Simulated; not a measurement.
BeTe (I-4m2), PBEsol with spin-orbit coupling, rigid bands: Condition of this run: uniaxial stress zz = 1 GPa (compression positive) (the target of the relaxation). band gap 1.42 eV, N_c = 8.19e18 cm⁻³ and N_v = 5.82e18 cm⁻³ at 300 K, conductivity masses along x (a = (0.00, 2.81, 2.77) Å; b = (2.81, 0.00, 2.77) Å; c = (2.81, 2.81, 0.00) Å) of 0.271 mₑ (electrons) and 0.405 mₑ (holes). Take k_BT = 0.02585 eV.

Question: What built-in voltage has an abrupt junction with N_A = 1e16 and N_D = 1e17 cm⁻³, all dopants ionised?

Answer: V_bi = E_g/e − (k_BT/e) ln(N_c N_v/(N_A N_D)) = 1.42 − 0.02585 × 10.77 = 1.14 V. It follows the computed gap one for one.

Question: Find the intrinsic carrier density and the intrinsic Fermi level.

Answer: n_i = √(N_c N_v) exp(−E_g/2k_BT) = 6.90e18 × exp(−27.46) = 8.2e6 cm⁻³. The level lies (k_BT/2) ln(N_v/N_c) = -4 meV from mid-gap (positive towards the conduction band). Each 0.1 eV added to the gap lowers n_i by a factor of 6.9.

Question: What thermal injection velocity √(2k_BT/πm) limits a ballistic channel along the direction named?

Answer: 1.03e7 cm/s for electrons and 8.45e6 cm/s for holes, a ratio of √(m_h/m_e) = 1.22, for dilute carriers.

Rigid, parabolic bands with the computed gap; masses take one relaxation time for all states.
